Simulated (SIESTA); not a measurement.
## Short convergence ladders for TiSi2 (C2, 6 atoms in the cell)

```yaml
crystal:
  lattice:
    - [0.00000, 4.12987, 4.27569]
    - [2.39668, 0.00000, 4.27569]
    - [2.39668, 4.12987, 0.00000]
  atoms:
    - { symbol: Ti, position: [0.50585, 0.50585, 0.49415] }
    - { symbol: Ti, position: [0.75000, 0.75000, 0.75000] }
    - { symbol: Si, position: [0.83743, 0.16257, 0.83743] }
    - { symbol: Si, position: [0.16257, 0.83743, 0.16257] }
    - { symbol: Si, position: [0.41257, 0.08743, 0.41257] }
    - { symbol: Si, position: [0.08743, 0.41257, 0.08743] }
```

Base method: SIESTA with GGA PBE, numerical atomic orbitals DZP, PseudoDojo PBE standard norm-conserving potentials (rewritten from UPF to PSML).

Base settings: XC.functional = GGA; XC.authors = PBE; potentials = PseudoDojo PBE standard; PAO.BasisSize = DZP; PAO.EnergyShift = 0.005 Ry; MeshCutoff = 350 Ry; kgrid.MonkhorstPack = 3 3 3; OccupationFunction = MP; OccupationMPOrder = 0; ElectronicTemperature = 1160.45 K.

Core times come from one kind of shared machine, to one figure; runs under 30 s give none.

**The cutoff of the real-space grid**

The second cell is the first with its lattice scaled by 0.98.

The mesh stays at the base's, so the ladder's end is converged at best in this setting alone.

Only quantities that move along the ladder and can be compared are tabulated.

| MeshCutoff | free energy less the last step's (meV/atom) | energy of the compressed cell less the first (meV/atom) | pressure (GPa) | largest difference of a force vector from the last step's (eV/Å) | core time / last (rough) |
|---|---|---|---|---|---|
| 122 Ry (136 Ry used) | -6.57 | 32.49 | 1.44 | 0.010 | 0.4 |
| 193 Ry (196 Ry used) | -1.89 | 32.22 | 1.42 | 0.002 | 0.3 |
| 350 Ry (378 Ry used) | -0.08 | 32.04 | 1.36 | 0.002 | 1 |
| 385 Ry (441 Ry used) | 0.00 | 32.00 | 1.36 | 0.000 | 1 |

Coarsest MeshCutoff that holds the forces within 0.005 eV/Å of the last step, with all finer ones: 193 Ry (196 Ry used), at about 0.3 of the last step's time; the step before is off by 0.010 eV/Å.

Coarsest MeshCutoff that holds the pressure within 0.05 GPa of the last step, with all finer ones: 350 Ry (378 Ry used); the step before is off by 0.06 GPa.

Coarsest MeshCutoff that holds the energy of the compressed cell less the first within 0.2 meV/atom of the last step, with all finer ones: 350 Ry (378 Ry used); the step before is off by 0.22 meV/atom.

The energy difference between the two cells stays within 1 meV/atom of the last step's from 122 Ry on, the total only from 350 Ry on: much of the error is common to both cells and cancels.

**The same cutoff on a wider ladder, with the same potentials**

The mesh stays at the base's, so the ladder's end is converged at best in this setting alone.

Only quantities that move along the ladder and can be compared are tabulated.

```csv
MeshCutoff,free energy less the last step's (meV/atom),pressure (GPa),core time / last (rough)
158 Ry (196 Ry used),-2.00,1.42,0.3
245 Ry (348 Ry used),-0.26,1.35,0.4
420 Ry (441 Ry used),-0.12,1.36,0.5
700 Ry (784 Ry used),0.00,1.34,1
```

Coarsest MeshCutoff that holds the free energy within 1 meV/atom of the last step, with all finer ones: 245 Ry (348 Ry used), at about 0.4 of the last step's time; the step before is off by 2.0 meV/atom.

Coarsest MeshCutoff that holds the pressure within 0.05 GPa of the last step, with all finer ones: 245 Ry (348 Ry used), at about 0.4 of the last step's time; the step before is off by 0.08 GPa.

On the base run: the starting cell comes from a database of computed structures (which also holds hypothetical and non-ambient phases and stackings), without a prior relaxation at this level. Its lattice was rescaled by up to half a per cent. One atom was moved a little off its site on purpose, which lowers the symmetry to C2 (the undisturbed crystal is the C54 phase, Fddd). Spin polarisation is off. Values carry the incompleteness of an atom-centred basis. Without a gap this mesh is coarse (it stands for a supercell whose shortest vector is 14 Å).
